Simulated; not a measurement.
A geometry from early in the relaxation of the (100) surface of orthorhombic SrSnO3 in its 1x1 cell (cut with top plane 2 O, bottom plane 2 O), outermost plane spacing 1.05 Å in the ideal cut.

```
CELL_PARAMETERS angstrom
      5.77578     0.00000     0.00000
      0.00000     8.17892     0.00000
      0.00000     0.00000    27.50000
ATOMIC_POSITIONS crystal
  O  0.71293 0.53936 0.29637
  O  0.71293 0.96064 0.29637
  Sr 0.49282 0.25000 0.33456
  O  0.07447 0.75000 0.33754
  Sn 0.00000 0.00000 0.34154
  Sn 0.00000 0.50000 0.34154
  O  0.92552 0.25000 0.34554
  Sr 0.50718 0.75000 0.34852
  O  0.28707 0.03936 0.38671
  O  0.28707 0.46064 0.38671
  O  0.78707 0.53936 0.40201
  O  0.78707 0.96064 0.40201
  Sr 0.00717 0.25000 0.44020
  O  0.42553 0.75000 0.44318
  Sn 0.50000 0.00000 0.44718
  Sn 0.50000 0.50000 0.44718
  O  0.57447 0.25000 0.45118
  Sr 0.99282 0.75000 0.45416
  O  0.21293 0.03936 0.49235
  O  0.21293 0.46064 0.49235
  O  0.71293 0.53936 0.50765
  O  0.71293 0.96064 0.50765
  Sr 0.49282 0.25000 0.54584
  O  0.07447 0.75000 0.54882
  Sn 0.00000 0.00000 0.55282
  Sn 0.00000 0.50000 0.55282
  O  0.92552 0.25000 0.55682
  Sr 0.50718 0.75000 0.55980
  O  0.28707 0.03936 0.59799
  O  0.28707 0.46064 0.59799
  O  0.78707 0.53936 0.61329
  O  0.78707 0.96064 0.61329
  Sr 0.00717 0.25000 0.65148
  O  0.42553 0.75000 0.65446
  Sn 0.50000 0.00000 0.65846
  Sn 0.50000 0.50000 0.65846
  O  0.57447 0.25000 0.66246
  Sr 0.99282 0.75000 0.66544
  O  0.21293 0.03936 0.70363
  O  0.21293 0.46064 0.70363
```

Model: 40-atom slab, O24Sn8Sr8, 11.2 Å thick at the start, 5x3x1 mesh, Fermi-Dirac 0.025 eV, dipole correction, one frame; held to the start's symmetry, so lower structures may exist; no spin, no spin-orbit, no U.

Question: Which of the free atoms feel forces over three tenths of the largest in PBE, and what are they?

Answer: 

| atom | Fx (eV/Å) | Fy | Fz |
|---|---|---|---|
| Sn5 | -3.12 | -1.78 | -0.73 |
| Sn6 | -3.12 | 1.78 | -0.73 |
| Sn35 | -3.12 | 1.78 | 0.73 |
| Sn36 | -3.12 | -1.78 | 0.73 |
| O1 | 0.89 | -1.20 | 1.35 |
| O2 | 0.89 | 1.20 | 1.35 |
| O39 | 0.89 | -1.20 | -1.35 |
| O40 | 0.89 | 1.20 | -1.35 |
| Sr3 | 1.43 | 0.00 | -0.59 |
| Sr38 | 1.43 | 0.00 | 0.59 |
| Sr8 | 1.02 | 0.00 | -0.97 |
| Sr33 | 1.02 | 0.00 | 0.97 |
| O4 | 1.07 | 0.00 | 0.44 |
| O37 | 1.07 | 0.00 | -0.44 |
| O7 | 0.94 | 0.00 | -0.05 |
| O34 | 0.94 | 0.00 | 0.05 |
